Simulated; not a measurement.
**Response to strain in CdGeAs2**

Base system: CdGeAs2 in the chalcopyrite structure (space group I-42d, No. 122; a = 5.8735 Å, c = 11.2264 Å).

Strains are applied to the cell and any free atomic positions relax.

The values are results of LDA (plane waves to 420 eV, PAW, no spin-orbit coupling), not measurements.

Candidates:
(a) isotropic strain −2.25 %
(b) isotropic strain −3.00 %
(c) isotropic strain −1.50 %

Notes on the quantities. energy relative to the base: free energy F.

Question: Order them by energy relative to the base, lowest first.

Answer: (c) isotropic strain −1.50 % (+11 meV/atom), (a) isotropic strain −2.25 % (+25 meV/atom), (b) isotropic strain −3.00 % (+45 meV/atom)

No phonon test of stability was made. All final runs are without spin polarisation.

The program is a first-principles code.
